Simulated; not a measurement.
**InSe, thickness series**

Take InSe in the beta-GaS type structure (space group P6_3/mmc, No. 194; a = 4.0321 Å, c = 16.7641 Å; layered, stacked along the Cartesian z axis) as the base.

Free-standing slabs (2 atom(s) a layer) normal to the stacking axis with 15 Å of vacuum; in-plane cell relaxed.

The values are results of PBE-D3(BJ)/PAW, no spin-orbit coupling, not measurements.

For the base:

The band gap is 0.37 eV.

Q: The aim is a band gap between 1.04 eV and 1.13 eV. Which of these changes reaches it?
(A) 4 layers
(B) 2 layers
(C) 3 layers

A: A, 4 layers. It gives 1.08 eV; 2 layers gives 1.63 eV; 3 layers gives zero. Changes not listed may reach it too

Stability against distortions was not tested. All final runs are without spin polarisation.
